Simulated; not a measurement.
**Ca2ZnN2 (I4/mmm, No. 139)**

All values below come from PBE (PAW).

Numerical settings: plane-wave cutoff 520 eV, 14×14×14 k mesh, Fermi–Dirac smearing 0.01 eV, scalar-relativistic PAW data made under PBE.

Cell: relaxed at this level.

```json
{
  "lattice_parameter_a": "3.595 Å",
  "c axis length": "12.582 Å",
  "bulk modulus B0": "78.4 GPa"
}
```

Note: the bulk modulus is −V dP/dV from two relaxed cells at ±2 % in volume.

Static lattice: no zero-point or thermal effects.

The result took about 2.9 core-minutes (a rough figure).
